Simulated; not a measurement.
Input:

End structure of the (115) surface of silicon (in the relaxation like top atoms buckled by 0.5 Å), 2 pairs of surface atoms bonded, OH on every dangling bond (bottom of the slab: built like the top, H on every dangling bond, free):

```xyz
66
Lattice="7.7357 0.0000 0.0000 1.9339 10.0490 0.0000 0.0000 0.0000 32.5000" Properties=species:S:1:pos:R:3 pbc="T T T"
Si     0.7178     0.0416     9.7705
Si     3.1350     0.0177     9.7589
Si     3.8030     2.1882    10.4269
Si     7.8076     2.2206    10.4431
Si     2.6502     6.3714    10.8275
Si     5.0728     6.3540    10.8088
Si     5.6898     8.5465    11.4609
Si     2.0398     8.5642    11.4693
Si     1.9491     2.6936    11.7876
Si     5.7953     2.5407    11.6719
Si     5.7598     4.7997    12.4699
Si     1.9810     4.8997    12.5620
Si     3.8719     8.9722    12.8968
Si     7.7283     8.9012    12.6726
Si     5.8019     1.0836    13.5409
Si     1.9346     1.1622    13.5985
Si     3.9021     5.1961    13.8845
Si     7.7109     5.2334    13.7933
Si     7.7286     7.4657    14.5827
Si     3.8741     7.4343    14.6680
Si     3.8679     1.4887    14.8893
Si     7.7357     1.4887    14.8893
Si     7.7357     3.7219    15.6788
Si     3.8679     3.7219    15.6788
Si     5.8018     7.8159    15.9420
Si     1.9339     7.8159    15.9420
Si     0.0000     0.0000    16.7315
Si     3.8679     0.0000    16.7315
Si     5.8073     4.0749    17.0328
Si     1.9303     4.0916    16.9602
Si     1.8873     6.3264    17.7262
Si     5.8379     6.3069    17.8108
Si     5.7999     0.4052    18.0803
Si     1.9339     0.3630    18.0212
Si     1.9590     2.5938    18.7756
Si     5.8124     2.6367    18.9454
Si     7.7725     6.7088    19.1510
Si     3.8258     6.6454    19.0091
Si     3.8097     8.8580    19.8079
Si     7.7303     8.9715    19.9375
Si     7.8348     2.9582    20.1820
Si     3.8107     2.9839    20.2165
Si     3.1801     5.2192    20.7855
Si     8.4684     5.1575    20.8310
Si     1.9575     9.2716    21.2413
Si     5.7014     9.2597    21.1493
Si     3.1507     1.3961    21.8763
Si     0.7189     1.4272    21.8989
H      2.1104     9.7106     8.4211
H      5.5927     9.6833     8.4038
H      3.7975     3.1193     9.2439
H      7.8104     3.1503     9.2596
H      2.1113     5.9802     9.4799
H      5.5718     6.0076     9.4338
O      3.6378     5.8937    22.2718
H      4.4877     6.3870    22.2894
O      7.9377     5.5006    22.3886
H      8.2806     6.3640    22.6967
O      1.8464     8.1243    22.4772
H      2.5845     7.4723    22.5361
O      5.5625     8.0958    22.3897
H      6.1429     8.2291    23.1559
O      3.7070     1.7095    23.4305
H      3.0268     2.0623    24.0275
O      8.0212     1.9128    23.4510
H     -0.1445     2.7804    23.5152
```

Model: 66-atom slab, 16.0 Å thick at the start with caps and adatoms, 4x3x1 mesh, Fermi-Dirac 0.025 eV, dipole correction, 8 atoms held, the rest relaxed; no symmetry held; no spin, no spin-orbit, no U. It is one candidate, not shown to be the stable structure of the face.

Q: Estimate the gap of the slab on its k-mesh that PBE returns for this input.

A: 1.15 eV

Q: What highest filled level below the top vacuum level does PBE give?

A: 4.92 eV
